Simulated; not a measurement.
**Defect calculation: F on the O site in an ordered model of crystalline InGaZnO4 (ordered Ga and Zn layers)**

The numbers are results of PBE, PAW (plane waves to 420 eV), not measurements. A supercell of 189 sites (3×3×1 repeats of a cell of 21 atoms) was used; the energies come from a 2×2×1 Γ-centred sampling of its zone. Site at the start: the O(2) site. Finite-size correction: monopole term and site-potential alignment. Dielectric constants: PBE linear response of the host. Host gap at this level: 1.11 eV. A cell of this size leaves errors of a few tenths of an eV. PBE underestimates the host's gap, which shifts levels and can delocalise carriers. Spin–orbit coupling is left out, which matters little for this oxide's band edges. Each state is the lowest found from its start.

Charges with a result: +1, 0, −1. Others weren't obtained, and one of them could lie lower, also by skipping a charge.

```tsv
charge	moment (μB)	point group	largest move off a lattice site (Å)	image correction with alignment (eV)
+1	not spin-polarised	C3v	0.25	0.08
0*	quenched	C3v	0.25	–
−1*	not spin-polarised	–	0.25	–
```

* At this level the carrier isn't localised at the defect: at charge 0 electrons occupy the conduction band; at charge −1 electrons occupy the conduction band. Such a state is shallow or no state of the defect, and this cell gives it no level.

Point groups are those of the whole cell at tolerances of 0.03 and 0.1 Å ("near" where only the looser one holds); none is given for unsettled states.

Starting moments that weren't kept: charge 0 began with 1 μB and ended with 0.0.

Flagged in the runs: a doubtful potential alignment, a host whose relaxation on this sampling wasn't shown to rest.

All states together cost around 2.3 core-hours (rough).
